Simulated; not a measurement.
A 96-atom cell of Ni on the Al site in wurtzite AlN, charge −1, off equilibrium (a step of a relaxation). Level of theory: PBE, PAW (plane waves to 420 eV). 2×2×2 shifted k-points, spin-polarised from a moment of 2 μB. The relaxation began from host sites, with small random moves. Other starts of this defect can end lower.

```
96
Lattice="9.391 0.000 0.000 0.000 10.844 0.000 0.000 0.000 10.036" Properties=species:S:1:pos:R:3 pbc="T T T"
Ni    -0.008     1.748     4.988
Al    -0.011     3.604     2.503
Al     1.549     0.916     2.500
Al     1.557     4.479     5.001
N     -0.001     1.815     1.856
N      0.014     3.617     4.406
N      1.631     0.904     4.391
N      1.573     4.522     1.897
Al     0.009     1.818     9.998
Al    -0.021     3.624     7.461
Al     1.538     0.920     7.478
Al     1.565     4.516    10.015
N      0.018     1.801     6.933
N     -0.005     3.624     9.414
N      1.566     0.900     9.409
N      1.563     4.545     6.910
Al    -0.002     7.210     5.006
Al    -0.005     9.042     2.511
Al     1.569     6.327     2.501
Al     1.540     9.927     4.986
N     -0.005     7.233     1.910
N      0.006     9.051     4.404
N      1.569     6.333     4.410
N      1.563     9.946     1.886
Al     0.000     7.235    10.030
Al     0.013     9.038     7.523
Al     1.567     6.323     7.514
Al     1.566     9.949    10.011
N     -0.002     7.231     6.928
N     -0.001     9.030     9.432
N      1.568     6.332     9.428
N      1.563     9.926     6.936
Al     3.143     1.803     5.026
Al     3.123     3.615     2.514
Al     4.691     0.914     2.499
Al     4.698     4.521     5.009
N      3.140     1.821     1.885
N      3.135     3.618     4.392
N      4.696     0.919     4.417
N      4.690     4.523     1.906
Al     3.130     1.807    10.012
Al     3.133     3.621     7.511
Al     4.699     0.900     7.515
Al     4.695     4.521    10.028
N      3.131     1.809     6.888
N      3.130     3.622     9.419
N      4.688     0.900     9.428
N      4.694     4.522     6.924
Al     3.128     7.227     5.013
Al     3.127     9.052     2.496
Al     4.688     6.329     2.500
Al     4.695     9.957     5.003
N      3.131     7.241     1.907
N      3.133     9.032     4.414
N      4.700     6.332     4.415
N      4.694     9.948     1.907
Al     3.126     7.231    10.024
Al     3.128     9.042     7.510
Al     4.688     6.328     7.517
Al     4.694     9.940    10.027
N      3.134     7.230     6.921
N      3.130     9.035     9.429
N      4.694     6.332     9.438
N      4.693     9.932     6.918
Al     6.243     1.825     5.005
Al     6.259     3.607     2.499
Al     7.803     0.912     2.467
Al     7.819     4.518     5.005
N      6.258     1.802     1.886
N      6.240     3.605     4.418
N      7.774     0.900     4.411
N      7.830     4.513     1.901
Al     6.260     1.811    10.008
Al     6.269     3.617     7.520
Al     7.834     0.917     7.510
Al     7.829     4.514    10.026
N      6.255     1.824     6.940
N      6.259     3.628     9.434
N      7.820     0.900     9.416
N      7.824     4.504     6.939
Al     6.256     7.239     5.011
Al     6.260     9.043     2.499
Al     7.829     6.319     2.498
Al     7.817     9.968     5.003
N      6.262     7.236     1.905
N      6.260     9.032     4.416
N      7.823     6.318     4.419
N      7.822     9.944     1.902
Al     6.258     7.229    10.037
Al     6.258     9.040     7.519
Al     7.821     6.340     7.524
Al     7.822     9.943    10.023
N      6.262     7.225     6.927
N      6.252     9.037     9.433
N      7.823     6.332     9.444
N      7.812     9.939     6.914
```

Q: Which atoms (counted from 1) feel the largest forces, and how much energy is released by the end of this relaxation?

A: 
```tsv
atom	Fx	Fy	Fz	size (eV/Å)
N71	-1.58	-0.58	-0.88	1.90
N13	-0.61	0.38	1.38	1.56
N6	-0.48	1.41	-0.38	1.54
N7	1.03	-0.94	-0.28	1.42
Al20	0.62	0.98	0.27	1.19
Al67	0.52	0.05	0.97	1.10
```
Relaxation lowers the energy by 0.49 eV.
